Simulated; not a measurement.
Time series of an NVE run of TiC (rock salt; ideal stoichiometry), cell Ti32C32, started from the crystal [in the run: it stayed crystalline; density 4.75 g/cm³, volume +3 % from the start crystal's]. Method: PBE (plane waves, PAW). Free energies are counted from the first row's. The run used a single k-point. On its last frame a denser k-mesh moved the forces by 0.132 eV/Å rms, the static pressure by -0.25 GPa and the free energy by -13 meV/atom, which is about how far such values are converged.

```tsv
t (fs)	F − F0 (eV)	E_kin (eV)	P (GPa)
0.0	0.000	9.023	-1.20
48.0	1.545	7.481	-0.07
96.0	0.282	8.741	-0.89
144.0	0.924	8.097	-0.95
192.0	1.003	8.019	-0.52
240.0	0.618	8.404	-0.91
288.0	1.872	7.153	-0.20
336.0	1.999	7.029	-0.47
384.0	0.141	8.881	-1.36
432.0	1.558	7.467	-0.33
480.0	2.147	6.883	-0.55
528.0	0.000	9.021	-1.84
576.0	1.613	7.413	0.13
624.0	0.497	8.527	-0.97
672.0	1.979	7.049	-0.48
720.0	0.268	8.752	-0.66
768.0	1.045	7.979	-0.59
816.0	0.903	8.123	-1.27
864.0	0.127	8.895	-1.16
912.0	1.404	7.618	-1.08
960.0	-0.018	9.040	-0.92
1008.0	0.981	8.042	-0.54
1056.0	0.534	8.487	-0.70
1104.0	1.883	7.146	-0.21
1152.0	0.865	8.156	-0.49
1200.0	1.185	7.838	-0.44
1248.0	1.050	7.972	-0.90
1296.0	1.048	7.975	-0.42
1344.0	0.874	8.148	-0.18
1392.0	1.639	7.392	-0.70
1440.0	1.105	7.918	0.14
1488.0	1.466	7.558	-0.65
1536.0	0.116	8.909	-1.37
1584.0	1.212	7.816	0.08
1632.0	1.568	7.460	-0.29
1680.0	1.349	7.678	-0.28
1728.0	1.537	7.490	0.11
1776.0	0.891	8.136	-0.89
1824.0	1.054	7.972	-0.72
1872.0	1.959	7.066	0.17
1920.0	-0.784	9.801	-1.34
1968.0	-0.053	9.075	-0.89
2016.0	1.302	7.722	0.56
2064.0	1.565	7.462	-0.22
2112.0	1.544	7.484	-0.27
2160.0	0.338	8.689	-0.64
2208.0	2.296	6.731	-0.32
2256.0	1.371	7.654	-0.29
2304.0	1.240	7.785	-0.02
2352.0	1.493	7.535	-0.74
2400.0	1.024	8.002	-0.26
2448.0	1.892	7.136	-0.48
2496.0	1.065	7.960	-0.85
2544.0	0.266	8.755	-0.82
2592.0	1.420	7.605	-0.20
2640.0	0.750	8.274	-0.99
```

Question: Estimate the mean temperature and pressure of the run and judge its energy conservation.

Answer: With 3N − 3 = 189 degrees of freedom, T = 2⟨E_kin⟩/((3N − 3)k_B) = 977 K over all steps; mean pressure -0.61 ± 0.02 GPa; F + E_kin drifts by 0.01 meV/atom per ps, negligible against the kinetic energy.
